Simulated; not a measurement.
Band offset of LiBr/NaCl (001) on NaCl by the potential line-up, from a (001) superlattice of 6 layers of LiBr and 6 of NaCl (both in the rock salt type), in-plane lattice that of NaCl; the cell holds Li6Br6Na6Cl6. Offsets are the edge of NaCl less that of LiBr.

Methods: PBE (plane waves to 420 eV, PAW); HSE06 (plane waves to 420 eV, PAW). Geometries and values that name no level are of the first. No spin–orbit coupling; PBE gaps are too small against experiment. Its k-point mesh 6×6×1, Fermi–Dirac width 0.01 eV. HSE06 ran on meshes of its own (5×5×4); its edges and gaps are taken over the mesh and over extra points off it, mostly where PBE has its edges.

| quantity (eV) | LiBr | NaCl |
|---|---|---|
| valence edge over the bulk's mean potential (HSE06) | -0.367 | -2.140 |
| conduction edge over the same (HSE06) | 5.532 | 4.218 |

In the superlattice the mean electrostatic potential energy in NaCl lies +0.387 eV against that in LiBr (PBE).

**Question.** Work out the offsets and the type of alignment.

**Answer.** Valence: -2.140 − (-0.367) + (+0.387) = -1.39 eV. Conduction: 4.218 − (5.532) + (+0.387) = -0.93 eV. The junction is type II (staggered).
